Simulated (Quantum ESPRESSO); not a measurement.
Worked example: self-consistent single point of FePd3 (Pm-3m, 4 atoms in the cell) in Quantum ESPRESSO.

Method: PBE, PSlibrary PAW (PBE) pseudopotentials (plane waves; Quantum ESPRESSO).

```
CELL_PARAMETERS angstrom
      3.92950     0.00000     0.00000
      0.00000     3.92950     0.00000
      0.00000     0.00000     3.92950
ATOMIC_POSITIONS crystal
  Fe 0.00000 0.00000 0.00000
  Pd 0.00000 0.50000 0.50000
  Pd 0.50000 0.00000 0.50000
  Pd 0.50000 0.50000 0.00000
```
Moments meant for the start (each program seeds them in its own way; μB, in the order of the atoms Fe Pd Pd Pd): 4.0 1.0 1.0 1.0.

Reference input (self-consistent single point, DFT, PBE, plane waves, PSlibrary PAW (PBE) pseudopotentials): ecutwfc = 55 Ry; ecutrho = 660 Ry; occupations = smearing; smearing = cold; degauss = 0.0073499 Ry; nspin = 2; potentials = {Fe: Fe.pbe-n-kjpaw_psl.1.0.0.UPF, Pd: Pd.pbe-n-kjpaw_psl.1.0.0.UPF}; K_POINTS = automatic 8 8 8 0 0 0; conv_thr = 1e-10 Ry; mixing_beta = 0.2. This run's input differs from it in these lines:

```diff
@@ -13,3 +13,3 @@
    ecutwfc = 55
-   ecutrho = 660
+   ecutrho = 165
    occupations = 'smearing'
```

The program printed (abridged):

```
     Self-consistent Calculation

     iteration #  1     ecut=    55.00 Ry     beta= 0.20

     Threshold (ethr) on eigenvalues was too large:
     Diagonalizing with lowered threshold

     total energy              =   -1134.98781519 Ry
     estimated scf accuracy    <       0.24504649 Ry

     total magnetization       =     4.85 Bohr mag/cell
     absolute magnetization    =     4.86 Bohr mag/cell

     iteration #  2     ecut=    55.00 Ry     beta= 0.20

     total energy              =   -1134.98276283 Ry
     estimated scf accuracy    <       0.08877284 Ry

     total magnetization       =     4.68 Bohr mag/cell
   [... lines left out ...]

     iteration # 19     ecut=    55.00 Ry     beta= 0.20

     total energy              =   -1135.01596889 Ry
     estimated scf accuracy    <          1.9E-10 Ry

     total magnetization       =     4.20 Bohr mag/cell
     absolute magnetization    =     4.52 Bohr mag/cell

     iteration # 20     ecut=    55.00 Ry     beta= 0.20

     Magnetic moment per site  (integrated on atomic sphere of radius R)
     atom   1 (R=0.292)  charge=  6.6887  magn=  3.3525
     atom   2 (R=0.292)  charge=  8.5516  magn=  0.3194
     atom   3 (R=0.292)  charge=  8.5516  magn=  0.3194
     atom   4 (R=0.292)  charge=  8.5516  magn=  0.3194
     End of self-consistent calculation

     the Fermi energy is    13.0072 ev

!    total energy              =   -1135.01596889 Ry
     estimated scf accuracy    <          3.5E-11 Ry
     smearing contrib. (-TS)   =      -0.00011687 Ry
     internal energy E=F+TS    =   -1135.01585202 Ry

     total magnetization       =     4.20 Bohr mag/cell
     absolute magnetization    =     4.52 Bohr mag/cell

     convergence has been achieved in  20 iterations

     Forces acting on atoms (cartesian axes, Ry/au):

     atom    1 type  1   force =     0.00000000    0.00000000    0.00000000
   [... zero for the other atoms too ...]

     Total force =     0.000000     Total SCF correction =     0.000000

          total   stress  (Ry/bohr**3)                   (kbar)     P=      -41.80
  -0.00028418   0.00000000   0.00000000          -41.80        0.00        0.00
   0.00000000  -0.00028418   0.00000000            0.00      -41.80        0.00
   0.00000000   0.00000000  -0.00028418            0.00        0.00      -41.80

   JOB DONE.
```

The run converged in 20 iterations. Against the reference run the free energy goes down by 1.3 meV/atom, the pressure hardly changes (-4.23 to -4.18 GPa) and the size of the net moment stays at 1.05 μB/atom.

The starting cell comes from a database of computed structures (which also holds hypothetical and non-ambient phases and stackings), without a prior relaxation at this level. Its lattice was rescaled by a random factor within 2.5 % of one. The magnetic order is the one reached from the typed start; others were not searched systematically.

Cost on one core of a shared machine: roughly 3 min.
